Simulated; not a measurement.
A 64-atom cell of Ta on the Ti site in rock-salt TiN, charge 0, off equilibrium (a step of a relaxation). Computed with PBE, PAW (plane waves to 420 eV). 4×4×4 shifted k-points, no spin polarisation. The relaxation began from host sites. No random moves were made, so the site's symmetry is held.

```
64
Lattice="8.494 0.000 0.000 0.000 8.494 0.000 0.000 0.000 8.494" Properties=species:S:1:pos:R:3 pbc="T T T"
Ta     0.000     0.000     0.000
Ti     0.000     2.123     2.123
Ti     2.123     0.000     2.123
Ti     2.123     2.123     0.000
N      0.000     0.000     2.123
N      0.000     2.123     0.000
N      2.123     0.000     0.000
N      2.123     2.123     2.123
Ti     0.000     0.000     4.247
Ti     0.000     2.123     6.370
Ti     2.123     0.000     6.370
Ti     2.123     2.123     4.247
N      0.000     0.000     6.370
N      0.000     2.123     4.247
N      2.123     0.000     4.247
N      2.123     2.123     6.370
Ti     0.000     4.247     0.000
Ti     0.000     6.370     2.123
Ti     2.123     4.247     2.123
Ti     2.123     6.370     0.000
N      0.000     4.247     2.123
N      0.000     6.370     0.000
N      2.123     4.247     0.000
N      2.123     6.370     2.123
Ti     0.000     4.247     4.247
Ti     0.000     6.370     6.370
Ti     2.123     4.247     6.370
Ti     2.123     6.370     4.247
N      0.000     4.247     6.370
N      0.000     6.370     4.247
N      2.123     4.247     4.247
N      2.123     6.370     6.370
Ti     4.247     0.000     0.000
Ti     4.247     2.123     2.123
Ti     6.370     0.000     2.123
Ti     6.370     2.123     0.000
N      4.247     0.000     2.123
N      4.247     2.123     0.000
N      6.370     0.000     0.000
N      6.370     2.123     2.123
Ti     4.247     0.000     4.247
Ti     4.247     2.123     6.370
Ti     6.370     0.000     6.370
Ti     6.370     2.123     4.247
N      4.247     0.000     6.370
N      4.247     2.123     4.247
N      6.370     0.000     4.247
N      6.370     2.123     6.370
Ti     4.247     4.247     0.000
Ti     4.247     6.370     2.123
Ti     6.370     4.247     2.123
Ti     6.370     6.370     0.000
N      4.247     4.247     2.123
N      4.247     6.370     0.000
N      6.370     4.247     0.000
N      6.370     6.370     2.123
Ti     4.247     4.247     4.247
Ti     4.247     6.370     6.370
Ti     6.370     4.247     6.370
Ti     6.370     6.370     4.247
N      4.247     4.247     6.370
N      4.247     6.370     4.247
N      6.370     4.247     4.247
N      6.370     6.370     6.370
```

Task: Which atoms (counted from 1) feel the largest forces, and how much energy is released by the end of this relaxation?

Result: 
```json
[
 {"atom": "N6", "Fx": "0.00", "Fy": "0.46", "Fz": "0.00", "size (eV/Å)": "0.46"},
 {"atom": "N7", "Fx": "0.46", "Fy": "0.00", "Fz": "0.00", "size (eV/Å)": "0.46"},
 {"atom": "N5", "Fx": "0.00", "Fy": "0.00", "Fz": "0.46", "size (eV/Å)": "0.46"},
 {"atom": "N13", "Fx": "0.00", "Fy": "0.00", "Fz": "-0.46", "size (eV/Å)": "0.46"},
 {"atom": "N22", "Fx": "0.00", "Fy": "-0.46", "Fz": "0.00", "size (eV/Å)": "0.46"},
 {"atom": "N39", "Fx": "-0.46", "Fy": "0.00", "Fz": "0.00", "size (eV/Å)": "0.46"}
]
```
Relaxation lowers the energy by 0.074 eV.
